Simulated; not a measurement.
Band gap of Zn₅InGaO₈ (model structure, R3m, No. 160, 15 atoms in the cell) at several levels of theory

No measured value is used here.

```tsv
level (code)	value (eV)
LDA	0.91
PBE+SOC	0.96 (direct)
PBEsol+SOC	0.86 (direct)
r²SCAN+SOC	1.39 (direct)
HSE06	2.66
```

Computed values are for a static lattice. Levels without +SOC have no spin–orbit coupling; where heavier elements are present it shifts gaps, mostly down, and can invert bands.  LDA, PBE+SOC, PBEsol+SOC, r²SCAN+SOC: the gap is read on the k mesh or supercell of the run alone and can be too large. The HSE06 gap is likewise read on its own, coarser k mesh. Values are at the PBEsol cell. Cutoffs and k meshes differ between the levels. The program's density-functional and Hartree–Fock values are scalar-relativistic unless marked +SOC, with PAW data made under PBE.

A model structure was made by putting elements into a prototype or built by hand; it is no filed structure, need not be a known phase, and can be a saddle point held by its symmetry.

The program is a first-principles code.
